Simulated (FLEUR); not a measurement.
# Tetragonal strain at fixed volume: zinc-blende BeS (space group 216) (FLEUR, LDA)

```xyz
2
Lattice="0.0000 2.3397 2.5243 2.3397 0.0000 2.5243 2.3397 2.3397 0.0000" Properties=species:S:1:pos:R:3 pbc="T T T"
Be     0.0000     0.0000     0.0000
S      3.5095     3.5095     3.7865
```

Level of theory: LDA (Perdew-Zunger), all-electron FLAPW (FLEUR), scalar-relativistic valence (FLEUR). Settings: Kmax = 4.67 1/bohr; GmaxXC = 18.7 1/bohr; xcFunctional = pz; jspins = 1; l_soc = F; mode = hist; fermiSmearingEnergy = 0.00036749 Htr; mesh (inpgen div1-3) = 14 14 14; inpgen gamma flag = true; Gmax = 18.7 1/bohr; numbands = 0; maxIterBroyd = 25; imix = Anderson; alpha = 0.05; precondParam = 0; minDistance = 1e-05 me/bohr^3. The cell above is the first row's. The rows deform the cubic crystal at fixed volume: two cube axes by 1 + δ, the third by (1 + δ)⁻². E is the free energy at the stated smearing above the cubic cell, and y = E/δ². In all rows fractional positions and the k mesh are held.

```
δ (%)  y (meV/atom per %²)
-----  -------------------
-2.5                     ?
-2.0                 2.811
-1.5                 2.749
-1.0                 2.688
1.0                  2.450
1.5                  2.393
2.0                  2.338
2.5                  2.284
```

Fit y against δ with a straight line, and predict the withheld value at δ = -2.5.

Means: δ 0.35714, y 2.5304. About the means, the sum of products is -2.3341 and the sum of squares of δ is 19.857; the slope is their ratio. Least squares gives y = 2.5724 - 0.11754·δ. Residuals (row less fit): 0.0035, 0.0003, -0.0019, -0.0049, -0.0031, 0.0007, 0.0054; standard error 0.0040 (degrees of freedom: 5). To second order E = 3(C11 - C12)·V·δ², so the intercept gives, with V = 13.818 Å^3/atom and δ in per cent, C11 - C12 = 2.5724 × 10⁴ × 0.160218 / (3 × 13.818) = 99 GPa. The slope measures the third-order term; a fourth-order term enters the intercept as a small bias. At the withheld row, y = 2.5724 - 0.11754 × (-2.5) = 2.8662 meV/atom per %². The calculation gives 2.875 meV/atom per %², 0.0088 meV/atom per %² above the prediction (1.5 % of the range of y in the table). The row lies outside the fitted rows, so this is an extrapolation. From the scatter of the fitted rows alone, a prediction at this place has a standard error of 0.0050 meV/atom per %², so the miss is 1.8 times that.

Carrying the step between the two nearest rows on in a straight line would have given 2.873, off by 0.002; series whose last step already gives the withheld value aren't shown. The reference cell has the volume at which an earlier scan in this program and functional put its minimum by a fit (its basis settings may differ). The runs keep the symmetry of the cell, so they don't test it for distortions. Values depend on the basis (sphere radii, cutoffs, local orbitals), which need not be converged. Cutoffs and mesh are single choices, not tested for convergence of this quantity. Series with a scatter that would blur these digits, or in which a gap closes, are not shown. Strain series were run only where this level's volume lies within 10 % of a first guess from the measured size.
